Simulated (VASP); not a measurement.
Pd: stress against strain

Pd (fcc, Fm-3m, 15.269 Å³/atom at rest, cube axes along x, y and z) under a strain ε along a cube axis (axis z), the other axes held. PBE in VASP (plane waves, PAW), 480 eV, 20×20×20 Γ-centred mesh, Methfessel-Paxton smearing 0.10 eV; no spin polarisation. The cell holds one atom, so there are no internal positions to relax. Stress is positive for a compressed cell.

Here s stands for strain and y for stress zz.

```csv
strain (%),stress zz (GPa)
-3.00,?
-1.50,3.35
-1.00,2.27
-0.50,1.22
0.00,0.20
0.50,-0.79
1.00,-1.75
1.50,-2.67
```

Fit y of the 7 rows that show it with a straight line. Means: s 0, y 0.261. About the means, the sum of products is -14.055 and the sum of squares of s is 7.0000; the slope is their ratio. Least squares gives y = 0.261 - 2.0079·s. Residuals (row less fit): 0.077, 0.001, -0.045, -0.061, -0.047, -0.003, 0.081; standard error 0.064 (degrees of freedom: 5). The slope gives the elastic constant C11 = 201 ± 2 GPa.

What does the fit predict for y at s = -3.00, and how far is the calculated value from it?

y = 0.261 - 2.0079 × (-3.0) = 6.285 GPa. The calculation gives 6.74 GPa, 0.455 GPa above the prediction (4.8 % of the range of y in the table). The row lies outside the fitted rows, so this is an extrapolation. From the scatter of the fitted rows alone, a prediction at this place has a standard error of 0.100 GPa, so the miss is 4.5 times that.

One order more, fitted to all 13 runs of the series, follows each within 0.01, so the miss is the next term of a smooth law. In a metal these values are sensitive to mesh and smearing; energies are taken to zero smearing, stresses follow the free energy. Rows are the converged runs of the series near zero and its far end; series whose fitted rows scatter by over a few per cent of the range, as at a crossing or softening among them, aren't shown in this form. Most that stay on the fit to the last digits aren't either.
